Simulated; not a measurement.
The parent structure is GaSe in the beta-GaS type structure (space group P6_3/mmc, No. 194; a = 3.7690 Å, c = 15.9597 Å; layered, stacked along the Cartesian z axis).

Level of theory: PBE-D3(BJ) (PAW, without spin-orbit coupling).

One thing is altered: a free-standing slab of 1 layer (4 atoms, 4 a layer) is cut normal to the stacking axis, with 15 Å of vacuum and the in-plane cell relaxed.

Problem. Predict the new electron mass and gap character.

Solution. The electron mass (in plane) amounts to 0.15 mₑ (at Γ); the gap character comes out as indirect, K–Γ (79 % along) → Γ.

Masses are band curvatures over ±0.01 Å⁻¹ around the edge. No phonon test of stability was made. k-point labels follow each cell's own Brillouin zone.
